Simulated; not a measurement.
Rock-salt CsCl (model structure), treated with PBEsol (plane waves, PAW).

Settings: plane-wave cutoff 500 eV, 8×8×8 k mesh, gaussian smearing 0.02 eV, scalar-relativistic PAW data made under PBE.

Cell (relaxed at this level):

```xyz
2
Lattice="0.0000 3.4499 3.4499 3.4499 0.0000 3.4499 3.4499 3.4499 0.0000" Properties=species:S:1:pos:R:3 pbc="T T T"
Cs     0.0000     0.0000     0.0000
Cl     3.4499     3.4499     3.4499
```

Problem. What does this level give for the band gap?

Solution. 
* **band gap**: 4.89 eV (on the SCF k mesh)

Note: the relaxation could raise the start's symmetry but not lower it, so the cell can be a saddle point.

Spin–orbit coupling is not included.

The computed numbers hold no vibrational or temperature effects.

Cost on a shared machine: roughly 10 core-seconds.

A model structure was made by putting elements into a prototype or built by hand; it is no filed structure, need not be a known phase, and can be a saddle point held by its symmetry.

The program is a first-principles code.
